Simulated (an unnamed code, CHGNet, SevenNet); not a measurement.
## LiNbO3 (R-3c, No. 167; start COD 2101178; high-temperature phase): properties by level of theory

```json
[
 {"level (code)": "CHGNet-r²SCAN (CHGNet)", "lattice constant a (Å)": "5.193", "lattice parameter c (Å)": "13.819"},
 {"level (code)": "SevenNet-0 (SevenNet)", "lattice constant a (Å)": "5.273", "lattice parameter c (Å)": "13.900"},
 {"level (code)": "PBEsol (unnamed code)", "lattice constant a (Å)": "5.182", "lattice parameter c (Å)": "13.648"}
]
```

Caveats: the relaxation could not lower the start's symmetry, so the cell can be a saddle point above a distorted one (CHGNet-r²SCAN, SevenNet-0, PBEsol). The unnamed code's density-functional and Hartree–Fock values are scalar-relativistic unless marked +SOC, with PAW data made under PBE.

The computed numbers hold no vibrational or temperature effects.

The unnamed code is an electronic-structure program.
